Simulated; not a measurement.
The starting structures come from a database of crystals and need not be the phases stable at ambient conditions.

Tunnelling through a barrier is set by its complex band structure: the current falls as exp(−2κd) with the smallest κ.

Given:

```xyz
15
Lattice="6.7048 0.1546 0.0103 0.6948 11.7769 -0.0225 2.0483 2.9836 3.9908" Properties=species:S:1:pos:R:3 pbc="T T T"
Tl     7.0862     2.9532     3.1206
Tl     2.3618    11.9619     0.8579
Tl     7.0818     8.7685     0.8258
Tl     2.3662     6.1466     3.1527
Tl     5.9862    10.7844     3.6187
Tl     3.4618     4.1307     0.3598
C      6.2675     5.5573     1.6261
C      3.1805     9.3578     2.3525
C      4.3766     1.5691     2.0005
N      5.8756     4.4662     1.1994
N      3.5724    10.4489     2.7792
N      5.5648    13.3612     3.1152
N      3.8832     1.5540     0.8634
N      6.6873     6.6137     2.1225
N      2.7607     8.3014     1.8560
```

Space group of this cell: P-1. The cell was relaxed by PBE-D3(BJ); by r2SCAN its mean pressure is -1.1 GPa.

Transport runs along the normal of the first two printed cell vectors.

The gap is the functional's own, uncorrected, and κ follows it; spin-orbit coupling is left out. Mid-gap values are interpolated between the computed energies.

State the band gap and the smallest decay constant κ at mid-gap according to r2SCAN.

Gap 1.90 eV on a 6×4×8 mesh; κ = 0.250 1/Å, at (0.167, 0.000) of the in-plane reciprocal vectors. At the zone centre, at the nearest computed energy, the slowest state has κ = 0.25 1/Å.
